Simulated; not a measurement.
Structure of molten Al₃₀O₄₈H₆ (periodic cell): The frame is taken from the liquid, at a set temperature of 3000 K (mean kinetic temperature of the stretch 3102 K), run with the CHGNet potential and a short-range wall. O atoms were pushed apart under 1.9 Å during the dynamics, to hinder bonds among them. The volume is set by the preparation, not predicted. It is a model cell: composition and starting density were chosen by hand, and all elements were melted together. The stretch lasted under a few ps.

```
Al5HO8
1.0
    9.61830     0.00000     0.00000
    0.00000     9.61830     0.00000
    0.00000     0.00000     9.61830
Al O H
30 48 6
Cartesian
  1.21086   7.55175   6.62936
  3.63795   5.84547   2.61525
  3.73877   3.93343   8.02804
  4.41747   9.29053   7.54549
  8.69641   7.83657   4.56725
  0.08154   5.52261   8.96050
  7.19689   9.06431   0.40861
  6.08691   1.62779   7.77325
  4.23206   6.79339   6.03097
  7.61832   5.80347   2.10399
  4.95596   5.68328   0.63004
  8.67953   5.40687   6.03729
  2.68246   8.36988   0.99269
  5.90874   8.08796   3.13777
  4.44298   0.72376   2.67244
  8.72035   2.91181   6.81078
  8.97871   0.21563   7.44427
  3.31674   9.44088   5.23314
  1.16576   1.59208   3.61606
  1.61073   4.58926   5.25693
  1.68949   1.83280   7.62981
  4.30370   0.96547   0.13463
  7.37657   0.80433   3.41867
  5.83003   4.76164   4.94834
  8.77773   2.98959   1.70540
  2.28310   3.18492   0.54999
  3.79318   2.25617   5.62681
  5.87427   3.07142   3.05575
  6.89269   6.63615   7.40606
  9.59223   8.83201   1.86810
  6.07649   6.04586   9.09190
  5.06872   2.90618   8.16861
  5.15378   0.87827   6.38984
  5.58417   0.30079   8.78091
  8.64445   7.06576   3.05104
  1.26754   2.83615   1.75775
  9.15413   5.77894   0.96226
  0.94918   9.18355   3.37883
  3.54248   6.00076   8.00123
  8.10693   8.48327   8.44271
  2.53639   4.94250   3.62946
  3.06079   1.24383   4.39252
  6.09003   1.80196   4.09692
  0.95851   7.87818   1.12794
  6.31492   6.99993   1.80410
  5.25965   2.00808   1.73841
  1.73211   2.77956   4.91254
  6.31515   9.38173   2.27206
  2.67722   1.90113   9.30140
  9.33203   4.10477   4.85369
  3.58205   6.86906   1.14342
  8.69023   0.52804   1.00912
  4.97871   4.69439   2.19253
  4.89187   5.20286   6.43581
  2.61913   0.30592   6.75561
  0.72527   5.97695   5.87521
  4.89101   6.34691   4.27104
  7.57491   6.71668   5.54842
  7.52007   3.97604   2.64987
  7.68742   9.17565   4.73068
  8.34430   5.33872   7.83134
  3.17939   4.43767   0.03669
  2.73904   7.54843   5.73297
  5.45996   7.83146   7.29235
  3.34824   0.12199   1.57428
  7.08919   3.83661   5.83112
  0.06249   1.48853   6.47219
  2.96639   2.91816   6.97625
  4.23651   3.65117   4.41849
  0.70619   3.85998   7.59418
  3.39454   9.28973   9.14645
  7.72648   2.71871   0.53380
  4.69235   9.04413   3.80146
  0.82991   6.98011   8.35207
  7.89789   1.88317   8.10599
  8.83827   2.03228   3.49561
  0.90588   0.46689   8.45942
  9.34317   8.53745   6.12685
  0.83380   0.98899   9.32631
  0.44025   7.32359   9.59789
  8.58664   3.95815   4.23688
  3.21126   4.06921   3.96052
  7.53128   1.90727   0.02306
  4.53956   5.93879   8.38754
```

Calculation: PBE, scalar-relativistic without spin-orbit coupling (plane waves to 420 eV, PAW). Sampling: the zone centre alone; Fermi-Dirac width 0.1 eV; no spin polarisation.

Q: What static pressure (without the ions' kinetic part) does the frame have on this sampling and cutoff?

A: 42.9 kbar

Q: Which atoms bear the largest forces, and how large is the r.m.s. force component?

A: O48 (7.37 eV/Å along [0.41, 0.57, -0.72]), O44 (6.80 eV/Å along [0.62, -0.45, -0.65]), Al14 (6.56 eV/Å along [0.02, -0.84, 0.54]), O71 (6.21 eV/Å along [-0.03, -0.76, -0.65]), Al30 (6.15 eV/Å along [-0.39, 0.49, 0.78]), Al25 (5.57 eV/Å along [0.57, -0.12, 0.81]), O60 (5.48 eV/Å along [-0.57, 0.38, -0.73]), O36 (5.32 eV/Å along [-0.79, -0.18, 0.58]). The r.m.s. component is 1.98 eV/Å.
